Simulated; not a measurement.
The parent structure is PbSe in the rock salt structure (space group Fm-3m, No. 225; a = 6.178 Å).

Modification: the cell is scaled by 0.9546 in all directions; the atoms relax in the strained cell.

Computed with DFT with r2SCAN, PAW potentials and a 500 eV plane-wave cutoff, scalar-relativistic without spin-orbit coupling, earlier PAW set.

Base, band edges from the VBM (valence, conduction): X -3.19, 4.16; W -0.81, 2.21; L 0.00, 0.67; Γ -1.88, 5.00; K -2.33, 3.70; U -2.33, 3.70 eV.

Question: Give the band edges at the high-symmetry points of the new zone, measured from its valence-band maximum.

Answer: 
```
point  valence edge (eV)  conduction edge (eV)
-----  -----------------  --------------------
Γ                  -2.77                  5.13
X                  -4.34                  3.35
U                  -3.10                  3.53
K                  -3.10                  3.53
L                   0.00                  0.12
W                  -1.26                  1.90
```

The gap is 0.12 eV, direct at L.

Spin-orbit coupling, missing from the scalar runs, can matter with Pb. Stability against distortions was not tested. A zero or small gap of PbSe under isotropic strain −4.54 % can be the functional's error rather than a property of the material.
